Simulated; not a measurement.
# Li2O2 (P6₃/mmc, No. 194)

Method: r²SCAN0 (PAW).

Numerical settings: plane-wave cutoff 520 eV, 9×9×4 k mesh (along the axes of the cell as run), Fermi–Dirac smearing 0.01 eV, scalar-relativistic PAW data made under PBE.

Cell: relaxed at this level.

For Li2O2 (P6₃/mmc, No. 194), the band gap is 5.93 eV, the lattice parameter a is 3.087 Å and the lattice parameter c is 7.550 Å.

Note: the relaxation could not lower the start's symmetry, so the cell can be a saddle point above a distorted one.
